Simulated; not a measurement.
**KF, response to strain**

Take KF in the rock salt structure (space group Fm-3m, No. 225; a = 5.3068 Å) as the base. Axes: x, y, z lie along the cube axes.

Strains are applied to the cell and any free atomic positions relax; under biaxial strain the out-of-plane vector relaxes too.

Method: PBEsol/PAW, no spin-orbit coupling.

Notes on the quantities. energy relative to the base: free energy F.

```json
[
 {"case": "base", "band gap": "6.15 eV", "out-of-plane strain": "–", "energy relative to the base": "0 meV/atom", "shortest interatomic distance": "265.3 pm"},
 {"case": "biaxial strain −2.50 %, plane normal [001], relaxed out of plane", "band gap": "6.33 eV", "out-of-plane strain": "+1.13 %", "energy relative to the base": "+6.4 meV/atom", "shortest interatomic distance": "258.7 pm"},
 {"case": "biaxial strain −2.00 %, plane normal [001], relaxed out of plane", "band gap": "6.29 eV", "out-of-plane strain": "+0.89 %", "energy relative to the base": "+4.0 meV/atom", "shortest interatomic distance": "260.0 pm"},
 {"case": "biaxial strain −1.50 %, plane normal [001], relaxed out of plane", "band gap": "6.26 eV", "out-of-plane strain": "+0.66 %", "energy relative to the base": "+2.2 meV/atom", "shortest interatomic distance": "261.4 pm"},
 {"case": "biaxial strain +0.50 %, plane normal [001], relaxed out of plane", "band gap": "6.10 eV", "out-of-plane strain": "-0.23 %", "energy relative to the base": "+0.3 meV/atom", "shortest interatomic distance": "264.7 pm"},
 {"case": "biaxial strain +1.00 %, plane normal [001], relaxed out of plane", "band gap": "6.06 eV", "out-of-plane strain": "-0.43 %", "energy relative to the base": "+0.9 meV/atom", "shortest interatomic distance": "264.2 pm"},
 {"case": "biaxial strain +1.50 %, plane normal [001], relaxed out of plane", "band gap": "6.01 eV", "out-of-plane strain": "(withheld)", "energy relative to the base": "(withheld)"},
 {"case": "biaxial strain +2.00 %, plane normal [001], relaxed out of plane", "band gap": "5.96 eV", "out-of-plane strain": "-0.83 %", "energy relative to the base": "+3.4 meV/atom", "shortest interatomic distance": "263.1 pm"},
 {"case": "biaxial strain +2.50 %, plane normal [001], relaxed out of plane", "band gap": "5.92 eV", "out-of-plane strain": "-1.02 %", "energy relative to the base": "+5.1 meV/atom", "shortest interatomic distance": "262.6 pm"},
 {"case": "biaxial strain +3.00 %, plane normal [001], relaxed out of plane", "band gap": "5.87 eV", "out-of-plane strain": "-1.21 %", "energy relative to the base": "(withheld)", "shortest interatomic distance": "262.1 pm"}
]
```

Q: Complete the table.

A: 
- biaxial strain +1.50 %, plane normal [001], relaxed out of plane, out-of-plane strain: -0.64 %
- biaxial strain +1.50 %, plane normal [001], relaxed out of plane, energy relative to the base: +2.0 meV/atom
- biaxial strain +3.00 %, plane normal [001], relaxed out of plane, energy relative to the base: +7.2 meV/atom

No phonon test of stability was made.
